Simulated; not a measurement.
Subject: the energy of the reaction as written. Reaction: 9 cell B + H2 (gas) → cell A. The sign is products less reactants.

Cell A: a slab of Al (fcc, Fm-3m) cut along (111), 65 atoms, hexagonal cell of 8.57 Å (63.6 Å²), symmetry C2/m within 0.02 Å, 15.8 Å thick under 15 Å of vacuum, in-plane vectors held at the crystal's; planes from bottom to top: H | Al9 × 7 | H; added, foreign or displaced atoms, above the top plane and below the bottom plane: two times H bound to 3 Al at 1.92–1.93 Å; spin state with PBE: run without spin, k-point mesh 5×5×1.
```
Al63H2
1.0
    8.57249     0.00000     0.00000
    4.28625     7.42399     0.00000
    0.00000     0.00000    31.09679
Al H
63 2
Direct
  0.00501   0.00501   0.27471
  0.11164   0.11164   0.35098
  0.88853   0.22244   0.42481
  0.00000   0.00000   0.50000
  0.11101   0.11101   0.57593
  0.89014   0.22116   0.65067
  0.99499   0.99499   0.72529
  0.00149   0.33337   0.27439
  0.11168   0.44433   0.35095
  0.88833   0.55661   0.42483
  0.99949   0.33357   0.49997
  0.11167   0.44339   0.57517
  0.88832   0.55567   0.64905
  0.99462   0.34197   0.72544
  0.00538   0.65803   0.27456
  0.10986   0.77884   0.34933
  0.88899   0.88899   0.42407
  0.00051   0.66643   0.50003
  0.11147   0.77756   0.57519
  0.88836   0.88836   0.64902
  0.99851   0.66663   0.72561
  0.33337   0.00149   0.27439
  0.44433   0.11168   0.35095
  0.22245   0.22245   0.42522
  0.33357   0.99949   0.49997
  0.44339   0.11167   0.57517
  0.22112   0.22112   0.65066
  0.34197   0.99462   0.72544
  0.33307   0.33307   0.27433
  0.44468   0.44468   0.34994
  0.22222   0.55643   0.42470
  0.33357   0.33357   0.49988
  0.44421   0.44421   0.57559
  0.22180   0.55516   0.64995
  0.33288   0.33288   0.72559
  0.33358   0.66720   0.27449
  0.44484   0.77820   0.35005
  0.22244   0.88853   0.42481
  0.33331   0.66669   0.50000
  0.44357   0.77778   0.57530
  0.22116   0.89014   0.65067
  0.33280   0.66642   0.72551
  0.65803   0.00538   0.27456
  0.77884   0.10986   0.34933
  0.55643   0.22222   0.42470
  0.66643   0.00051   0.50003
  0.77756   0.11147   0.57519
  0.55516   0.22180   0.64995
  0.66663   0.99851   0.72561
  0.66720   0.33358   0.27449
  0.77820   0.44484   0.35005
  0.55579   0.55579   0.42441
  0.66669   0.33331   0.50000
  0.77778   0.44357   0.57530
  0.55532   0.55532   0.65006
  0.66642   0.33280   0.72551
  0.66712   0.66712   0.27441
  0.77888   0.77888   0.34934
  0.55661   0.88833   0.42483
  0.66643   0.66643   0.50012
  0.77755   0.77755   0.57478
  0.55567   0.88832   0.64905
  0.66693   0.66693   0.72567
  0.11002   0.11002   0.75358
  0.88998   0.88998   0.24642
```

Cell B: a slab of Al (fcc, Fm-3m) cut along (111), 7 atoms, hexagonal cell of 2.86 Å (7.1 Å²), symmetry P-3m1 within 0.02 Å, 14.0 Å thick under 16 Å of vacuum, in-plane vectors held at the crystal's; planes from bottom to top: Al × 7; all atoms within 0.5 Å of the crystal's sites, in a cell too small to show a reconstruction; spin state with PBE: run without spin, k-point mesh 18×18×1.
```xyz
7
Lattice="2.8575 0.0000 0.0000 1.4287 2.4747 0.0000 0.0000 0.0000 29.9988" Properties=species:S:1:pos:R:3 pbc="T T T"
Al     0.0000     0.0000     7.9988
Al     1.4287     0.8249    10.3492
Al     2.8575     1.6498    12.6629
Al     0.0000     0.0000    14.9994
Al     1.4287     0.8249    17.3359
Al     2.8575     1.6498    19.6497
Al     0.0000     0.0000    22.0000
```

Reference: an isolated H2 molecule (singlet) in a box of 11 × 11 × 13 Å.

Computed with an electronic-structure code (plane waves, PAW), the program's default PAW set, cutoff 420 eV, 500 eV for r2SCAN. The structures are at rest with PBE, within the held lattices; other levels are single points on them. Neutral cells; Fermi-Dirac smearing of at most 0.10 eV in the solids, energies taken to zero width. The lattices are those relaxed with PBE, so at other levels the solids can be strained, which adds to the spread. Larger cells are relaxed from a start prepared with the learned potential CHGNet, on a coarser mesh till forces fall under 0.03 eV/Å, which some starts already meet. A dispersion term (D3(BJ), or D4 for r2SCAN) was computed beside these levels and is taken off wherever the name lacks it. No zero-point or thermal terms. No structure search was made; lower ones may exist. Values are for these cell sizes. The cells' k-point meshes differ in density, so the last digit is unsettled. Cell A has symmetry C2/m within 0.02 Å and got no random move, so less symmetric positions, which may lie lower, weren't tried.

Levels: PBE, LDA, PBEsol, RPBE, r2SCAN, r2SCAN+D4.

**Question.** Is the change downhill or uphill at each level?

**Answer.** uphill: PBE (0.41), PBEsol (0.19), RPBE (0.62), r2SCAN (0.41), r2SCAN+D4 (0.36); too close to call: LDA (-0.06) (values in eV; within 0.10 eV of zero counts as too close to call). The levels shown span 0.68 eV, from LDA (-0.06) to RPBE (0.62).

The program is an electronic-structure code.
